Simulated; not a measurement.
TmPt₂ (Fd-3m, No. 227) was calculated with r²SCAN (plane waves, PAW).

Numerical settings: plane-wave cutoff 560 eV, 14×14×14 k mesh, Fermi–Dirac smearing 0.05 eV, spin-polarised with parallel moments, scalar-relativistic PAW data made under PBE.

Cell (relaxed at this level):

```yaml
crystal:
  lattice:
    - [0.00000, 3.81492, 3.81492]
    - [3.81492, 0.00000, 3.81492]
    - [3.81492, 3.81492, 0.00000]
  atoms:
    - { symbol: Tm, position: [0.00000, 0.00000, 0.00000] }
    - { symbol: Tm, position: [0.25000, 0.25000, 0.25000] }
    - { symbol: Pt, position: [0.62500, 0.62500, 0.62500] }
    - { symbol: Pt, position: [0.12500, 0.62500, 0.62500] }
    - { symbol: Pt, position: [0.62500, 0.62500, 0.12500] }
    - { symbol: Pt, position: [0.62500, 0.12500, 0.62500] }
```

Q: Give the computed bulk modulus B0.

A: 
* **bulk modulus B0**: 165 GPa

Note: the magnetic order was assumed, not searched for or taken from measurement; the bulk modulus is −V dP/dV from two relaxed cells at ±2 % in volume; the 4f shell is treated without U or exact exchange, so its levels and filling can be wrong.

The run started spin-polarised and ended ferromagnetic, with 1.48 μB in each Tm sphere.

Spin–orbit coupling is not included.

The computed numbers hold no vibrational or temperature effects.

Cost on a shared machine: around 23 core-minutes (rough).
